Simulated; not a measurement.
Start of a relaxation of WS2 on MoTe2 (MoTe2 trigonal-prismatic (1H); WS2 trigonal-prismatic (1H); layers strained to one cell):

```yaml
crystal:
  lattice:
    - [9.26968, 0.00000, 0.00000]
    - [-4.63484, 8.02778, 0.00000]
    - [0.00000, 0.00000, 27.96000]
  atoms:
    - { symbol: Te, position: [0.23809, 0.04762, 0.32189] }
    - { symbol: Te, position: [0.38095, 0.47619, 0.32189] }
    - { symbol: Te, position: [0.52381, 0.90476, 0.32189] }
    - { symbol: Te, position: [0.66667, 0.33333, 0.32189] }
    - { symbol: Te, position: [0.80952, 0.76190, 0.32189] }
    - { symbol: Te, position: [0.95238, 0.19048, 0.32189] }
    - { symbol: Te, position: [0.09524, 0.61905, 0.32189] }
    - { symbol: Mo, position: [0.19048, 0.23810, 0.38662] }
    - { symbol: Mo, position: [0.33333, 0.66667, 0.38662] }
    - { symbol: Mo, position: [0.47619, 0.09524, 0.38662] }
    - { symbol: Mo, position: [0.61905, 0.52381, 0.38662] }
    - { symbol: Mo, position: [0.76190, 0.95238, 0.38662] }
    - { symbol: Mo, position: [0.90476, 0.38095, 0.38662] }
    - { symbol: Mo, position: [0.04762, 0.80952, 0.38662] }
    - { symbol: Te, position: [0.23809, 0.04762, 0.45136] }
    - { symbol: Te, position: [0.38095, 0.47619, 0.45136] }
    - { symbol: Te, position: [0.52381, 0.90476, 0.45136] }
    - { symbol: Te, position: [0.66667, 0.33333, 0.45136] }
    - { symbol: Te, position: [0.80952, 0.76190, 0.45136] }
    - { symbol: Te, position: [0.95238, 0.19048, 0.45136] }
    - { symbol: Te, position: [0.09524, 0.61905, 0.45136] }
    - { symbol: S, position: [0.44444, 0.22222, 0.56581] }
    - { symbol: S, position: [0.44444, 0.55556, 0.56581] }
    - { symbol: S, position: [0.44444, 0.88889, 0.56581] }
    - { symbol: S, position: [0.77778, 0.22222, 0.56581] }
    - { symbol: S, position: [0.77778, 0.55556, 0.56581] }
    - { symbol: S, position: [0.77778, 0.88889, 0.56581] }
    - { symbol: S, position: [0.11111, 0.22222, 0.56581] }
    - { symbol: S, position: [0.11111, 0.55556, 0.56581] }
    - { symbol: S, position: [0.11111, 0.88889, 0.56581] }
    - { symbol: W, position: [0.33333, 0.33333, 0.62196] }
    - { symbol: W, position: [0.33333, 0.66667, 0.62196] }
    - { symbol: W, position: [0.33333, 0.00000, 0.62196] }
    - { symbol: W, position: [0.66667, 0.33333, 0.62196] }
    - { symbol: W, position: [0.66667, 0.66667, 0.62196] }
    - { symbol: W, position: [0.66667, 0.00000, 0.62196] }
    - { symbol: W, position: [0.00000, 0.33333, 0.62196] }
    - { symbol: W, position: [0.00000, 0.66667, 0.62196] }
    - { symbol: W, position: [0.00000, 0.00000, 0.62196] }
    - { symbol: S, position: [0.44444, 0.22222, 0.67811] }
    - { symbol: S, position: [0.44444, 0.55556, 0.67811] }
    - { symbol: S, position: [0.44444, 0.88889, 0.67811] }
    - { symbol: S, position: [0.77778, 0.22222, 0.67811] }
    - { symbol: S, position: [0.77778, 0.55556, 0.67811] }
    - { symbol: S, position: [0.77778, 0.88889, 0.67811] }
    - { symbol: S, position: [0.11111, 0.22222, 0.67811] }
    - { symbol: S, position: [0.11111, 0.55556, 0.67811] }
    - { symbol: S, position: [0.11111, 0.88889, 0.67811] }
```

Method: PBE+D3(BJ) (plane waves to 420 eV, PAW). No spin–orbit coupling; the runs are not spin-polarised. Its k-point mesh 4×4×1, Fermi–Dirac width 0.01 eV. A dipole correction is on.

Held fixed: the whole cell; free forces relaxed under 0.02 eV/Å.

Question: What does it relax into, and how much energy is released?

Answer: The energy falls by 0.306 eV, and the end has space group P3, which the start had and the run cannot lower; the largest move of an atom within the cell is 0.140 Å (Te1).

```yaml
crystal:
  lattice:
    - [9.26968, 0.00000, 0.00000]
    - [-4.63484, 8.02778, 0.00000]
    - [0.00000, 0.00000, 27.96000]
  atoms:
    - { symbol: Te, position: [0.23865, 0.04791, 0.31688] }
    - { symbol: Te, position: [0.38098, 0.47605, 0.31710] }
    - { symbol: Te, position: [0.52395, 0.90493, 0.31710] }
    - { symbol: Te, position: [0.66667, 0.33333, 0.31710] }
    - { symbol: Te, position: [0.80927, 0.76135, 0.31688] }
    - { symbol: Te, position: [0.95209, 0.19073, 0.31688] }
    - { symbol: Te, position: [0.09507, 0.61902, 0.31710] }
    - { symbol: Mo, position: [0.18954, 0.23722, 0.38181] }
    - { symbol: Mo, position: [0.33333, 0.66667, 0.38199] }
    - { symbol: Mo, position: [0.47647, 0.09578, 0.38213] }
    - { symbol: Mo, position: [0.61931, 0.52353, 0.38213] }
    - { symbol: Mo, position: [0.76278, 0.95232, 0.38181] }
    - { symbol: Mo, position: [0.90422, 0.38069, 0.38213] }
    - { symbol: Mo, position: [0.04768, 0.81046, 0.38181] }
    - { symbol: Te, position: [0.23815, 0.04812, 0.44702] }
    - { symbol: Te, position: [0.37937, 0.47435, 0.44660] }
    - { symbol: Te, position: [0.52565, 0.90502, 0.44660] }
    - { symbol: Te, position: [0.66667, 0.33333, 0.44738] }
    - { symbol: Te, position: [0.80996, 0.76185, 0.44702] }
    - { symbol: Te, position: [0.95188, 0.19004, 0.44702] }
    - { symbol: Te, position: [0.09498, 0.62063, 0.44660] }
    - { symbol: S, position: [0.44437, 0.22240, 0.56806] }
    - { symbol: S, position: [0.44541, 0.55716, 0.56883] }
    - { symbol: S, position: [0.44284, 0.88825, 0.56883] }
    - { symbol: S, position: [0.77760, 0.22196, 0.56806] }
    - { symbol: S, position: [0.77804, 0.55563, 0.56806] }
    - { symbol: S, position: [0.77726, 0.88964, 0.56813] }
    - { symbol: S, position: [0.11238, 0.22274, 0.56813] }
    - { symbol: S, position: [0.11175, 0.55459, 0.56883] }
    - { symbol: S, position: [0.11036, 0.88762, 0.56813] }
    - { symbol: W, position: [0.33400, 0.33381, 0.62557] }
    - { symbol: W, position: [0.33333, 0.66667, 0.62611] }
    - { symbol: W, position: [0.33266, 0.00009, 0.62558] }
    - { symbol: W, position: [0.66667, 0.33333, 0.62537] }
    - { symbol: W, position: [0.66743, 0.66734, 0.62558] }
    - { symbol: W, position: [0.66619, 0.00019, 0.62557] }
    - { symbol: W, position: [0.99991, 0.33257, 0.62558] }
    - { symbol: W, position: [0.99981, 0.66600, 0.62557] }
    - { symbol: W, position: [0.00000, 0.00000, 0.62526] }
    - { symbol: S, position: [0.44470, 0.22247, 0.68276] }
    - { symbol: S, position: [0.44536, 0.55578, 0.68307] }
    - { symbol: S, position: [0.44422, 0.88959, 0.68307] }
    - { symbol: S, position: [0.77753, 0.22224, 0.68276] }
    - { symbol: S, position: [0.77776, 0.55530, 0.68276] }
    - { symbol: S, position: [0.77821, 0.88960, 0.68273] }
    - { symbol: S, position: [0.11140, 0.22179, 0.68273] }
    - { symbol: S, position: [0.11041, 0.55464, 0.68307] }
    - { symbol: S, position: [0.11040, 0.88860, 0.68273] }
```
